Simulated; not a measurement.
Li on the 1x1 (10-10) surface of wurtzite GaN (cut with top plane Ga + N), one in a 2x1 cell, energies for each (33.7 Å²). Energies are against an atom of bcc Li, without zero-point or thermal terms; each row is named by its start (#2, #3: further inequivalent places of a kind). No converged result for: 2 more starts.

Host crystal: wurtzite GaN, with a band gap (PBE, scalar-relativistic without spin-orbit coupling).

Computed with PBE (plane waves to 420 eV, PAW).

Model: 33-atom slab, 9.3 Å thick at the start under the adsorbate (thin: gaps and levels are the slab's own), 3x4x1 mesh, Fermi-Dirac 0.01 eV, dipole correction, 16 atoms held, the rest relaxed; each run with such symmetry as its start has; spin-polarised, no spin-orbit, no U, no dispersion correction.

A negative adsorption energy means that the adsorbate is more stable on the surface than in its reference. Starts that drift may end in the same place. Heights count from the host atoms within 0.3 Å of the top one. Moments of ungapped slabs depend on the mesh.

| starting site | E_ads (eV) | height (Å) | nearest host atom (Å) | bonded to | change of the vacuum step (eV) | lateral drift (Å) | moment (μB) |
|---|---|---|---|---|---|---|---|
| top N | -0.48 | 1.59 | N 1.87 | Ga + N | -1.95 | 1.0 | 1.0 |
| top Ga | -0.48 | 1.59 | N 1.87 | Ga + N | -1.95 | 2.5 | 1.0 |
| top Ga #2 | -0.50 | 1.44 | N 2.04 | Ga + 2 N | -1.47 | 0.5 | 0.2 |
| hollow Ga-Ga-N-N | -0.60 | 1.34 | N 2.00 | 2 Ga + 2 N | -1.58 | 1.2 | 0.8 |
